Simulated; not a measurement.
# K on the 1x1 (101) surface of tetragonal HfO2 (a metastable polymorph) (cut with top plane O), one in a 1x1 cell, started at the site 'bridge O-O (span 4.0 Å)'

Host crystal: tetragonal HfO2, with a band gap (PBE, scalar-relativistic without spin-orbit coupling).

Method: PBE (plane waves to 420 eV, PAW).

Model: surface cell of 3.60 Å by 6.38 Å, so each K has images 3.60 Å away, closer than the neighbours in bcc K, and the adsorption energy is that of a dense K layer, not of a lone atom; 18-atom slab plus the K atom, 7.6 Å thick at the start under the adsorbate (thin: gaps and levels are the slab's own), 6x3x1 mesh, Fermi-Dirac 0.01 eV, dipole correction, 8 atoms held, the rest relaxed; no symmetry held; spin-polarised, no spin-orbit, no U, no dispersion correction. The starting moment vanished. At the end it is bonded to one O. In PBE it is, or lies within 0.03 eV of, the lowest of the starts that converged.

```yaml
adsorption energy against an atom of bcc K: 0.18 eV
change_of_the_step_from_the_bottom_to_the_top_vacuum_level_against_the_clean_slab: -0.58 eV
energy_released_by_relaxation: 0.19 eV
height of the binding atom over the mean of the host atoms within 0.3 Å of the top one: 261.4 pm
magnetic_moment_of_the_cell: 0.00 μB
nearest_host_atoms_of_the_binding_atom: O at 2.65 Å, Hf at 4.10 Å, Hf at 4.20 Å
largest_move_of_a_host_atom: 0.19 Å
caution: the clean host was not checked against rearrangement in a larger or rattled cell
note: in the relaxation the adsorbate left its starting site by 1.7 Å
cost: very roughly 60 core-minutes
```

A negative adsorption energy means that the adsorbate is more stable on the surface than in its reference.
